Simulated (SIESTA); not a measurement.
```
SiS2
1.0
   -2.79351     2.79351     4.35867
    2.79351    -2.79351     4.35867
    2.79351     2.79351    -4.35867
Si S
2 4
Direct
  0.76721   0.26721   0.50000
  0.00000   0.00000   0.00000
  0.09201   0.12500   0.46701
  0.87500   0.34201   0.96701
  0.65799   0.62500   0.53299
  0.37500   0.90799   0.03299
```

Method of the run: LDA PW92, numerical atomic orbitals TZP, PseudoDojo LDA standard norm-conserving potentials (rewritten from UPF to PSML) run with SIESTA.

The set-up and first iterations of a SIESTA log for SiS2 (C2, 6 atoms in the cell):

```
reinit: Reading from file input.fdf

reinit: System Name: SiS2
reinit: System Label: SiS2

coor:   Atomic-coordinates input format  =     Cartesian coordinates
coor:                                            (in Bohr units)

siesta: Atomic coordinates (Bohr) and species
siesta:     -0.00000   5.27897   4.40180  1        1
siesta:      0.00000   0.00000   0.00000  1        2
siesta:      2.63949   2.29118  -2.05917  2        3
siesta:      2.29118   7.91846   2.05917  2        4
siesta:      2.63949   2.98779   6.17751  2        5
siesta:      2.98779  -2.63949  10.29585  2        6

siesta: System type = bulk

initatomlists: Number of atoms, orbitals, and projectors:      6   102   108

siesta: ******************** Simulation parameters ****************************
redata: Spin configuration                          = none
redata: Time-Reversal Symmetry                      = T
redata: Number of Atomic Species                    =        2
   [... lines left out ...]
diag: Use parallel 2D distribution                  =   F
diag: Parallel block-size                           = 64
diag: Parallel distribution                         =     1 x     1
diag: Used triangular part                          = Lower
diag: Absolute tolerance                            =  0.100E-15
diag: Orthogonalization factor                      =  0.100E-05
diag: Memory factor                                 =  1.0000

superc: Internal auxiliary supercell:     5 x     5 x     5  =     125
superc: Number of atoms, orbitals, and projectors:    750  12750  13500

                        Begin FIRE opt. move =      0

superc: Internal auxiliary supercell:     5 x     5 x     5  =     125
superc: Number of atoms, orbitals, and projectors:    750  12750  13500

outcell: Unit cell vectors (Ang):
       -2.793513    2.793513    4.358665
        2.793513   -2.793513    4.358665
        2.793513    2.793513   -4.358665

outcell: Cell vector modules (Ang)   :    5.882635    5.882635    5.882635
outcell: Cell angles (23,13,12) (deg):    123.2976    123.2976     84.3773
outcell: Cell volume (Ang**3)        :    136.0551
new_DM -- step:     1
Initializing Density Matrix...

Attempting to read DM from file... Failed...
DM filled with atomic data:

InitMesh: MESH = 72 x 72 x 54 = 279936
InitMesh: Mesh cutoff (required, used) =   400.000   475.409 Ry

stepf: Fermi-Dirac step function
        iscf     Eharris(eV)        E_KS(eV)     FreeEng(eV)     dDmax    Ef(eV) dHmax(eV)
   scf:    1    -1436.426866    -1437.169746    -1437.169746  1.737379 -4.509324  1.833543
   scf:    2    -1437.553218    -1437.370336    -1437.370336  0.013540 -4.543740  1.412331
   scf:    3    -1437.729344    -1437.629563    -1437.629563  0.043129 -4.662852  0.174978
   scf:    4    -1437.645638    -1437.640528    -1437.640528  0.020058 -4.154486  0.100495
   scf:    5    -1437.641168    -1437.641735    -1437.641735  0.004791 -4.170541  0.037005
   scf:    6    -1437.642511    -1437.642209    -1437.642209  0.001078 -4.174666  0.008679
   scf:    7    -1437.642233    -1437.642232    -1437.642232  0.000792 -4.173105  0.006188
```

The relaxation (FIRE, cell held fixed) has 40 steps to bring the largest force below 0.005 eV/Å. How does the run end?

The relaxation ended unconverged: each SCF cycle shown converges well, but when the 40 steps were used up the largest force was still 0.009 eV/Å, above the target of 0.005 eV/Å. It gives no final result for the task that was set. The log goes on:

```
   scf:    8    -1437.642230    -1437.642231    -1437.642231  0.000180 -4.173585  0.006770
   scf:    9    -1437.642246    -1437.642241    -1437.642241  0.000259 -4.173909  0.000659
   scf:   10    -1437.642241    -1437.642241    -1437.642241  0.000028 -4.173906  0.000095
SCF Convergence by DM+H criterion
max |DM_out - DM_in|         :     0.0000278940
max |H_out - H_in|      (eV) :     0.0000952356
SCF cycle converged after 10 iterations

Using DM_out to compute the final energy and forces

siesta: E_KS(eV) =            -1437.6422

siesta: E_KS - E_eggbox =     -1437.6422

siesta: Atomic forces (eV/Ang):
     1    0.000276    0.000016   -2.089103
     2   -0.000139    0.000101    0.612303
     3   -0.515850    0.700775    0.394576
     4   -0.151063   -0.326301    0.343677
     5    0.515740   -0.700696    0.394641
     6    0.151121    0.326250    0.343726
   Tot    0.000084    0.000145   -0.000180
   Max    2.089103
   Res    0.626262    sqrt( Sum f_i^2 / 3N )
   Max    2.089103    constrained

Stress tensor Voigt[x,y,z,yz,xz,xy] (kbar):       20.05       35.38       37.52        0.01        0.01       24.08
(Free)E + p*V (eV/cell)    -1440.2733
Target enthalpy (eV/cell)    -1437.6422
FIRE: No of elements:     18

   [... lines left out ...]
outcell: Cell volume (Ang**3)        :    136.0551
        iscf     Eharris(eV)        E_KS(eV)     FreeEng(eV)     dDmax    Ef(eV) dHmax(eV)
siesta: FreeEng =     -1437.807796
siesta: Cell volume =        136.055116 Ang**3
siesta:         -42.92959472        -42.94816840  kBar
   [... lines left out ...]
   6  5.796   1.184  -0.060   0.486   0.871   0.994   1.161   0.085   0.013
             -0.030   0.316   0.387   0.260   0.037   0.026   0.013   0.030

              0.022

mulliken: Qtot =       32.000

Mulliken Atomic Populations:
Atom #   charge [q] valence [e]  Species
     1    -0.408414    4.408414  Si
     2    -0.408444    4.408444  Si
     3     0.204067    5.795933  S
     4     0.204343    5.795657  S
     5     0.204086    5.795914  S
     6     0.204363    5.795637  S
 Total     0.000000
```

The starting cell comes from a database of computed structures (which also holds hypothetical and non-ambient phases and stackings), without a prior relaxation at this level. Its lattice was rescaled by up to half a per cent. For this run, on top of that: one atom moved by 0.15 angstrom. Values carry the incompleteness of an atom-centred basis. The Mulliken charges depend strongly on that basis: their signs here (Si negative, S positive) run against the electronegativities and don't show the real direction of charge transfer.

The run was DFT, LDA PW92, numerical atomic orbitals TZP, PseudoDojo LDA standard norm-conserving potentials (rewritten from UPF to PSML). Main settings of its input:

```
setting                                  value
---------------------  -----------------------
XC.functional                              LDA
XC.authors                                PW92
potentials             PseudoDojo LDA standard
PAO.BasisSize                              TZP
PAO.EnergyShift                        0.01 Ry
MeshCutoff                              400 Ry
kgrid.MonkhorstPack                      3 3 3
OccupationFunction                          FD
ElectronicTemperature                   50 meV
MaxSCFIterations                           150
SCF.Mixer.Method                         Pulay
SCF.Mixer.Weight                           0.1
```
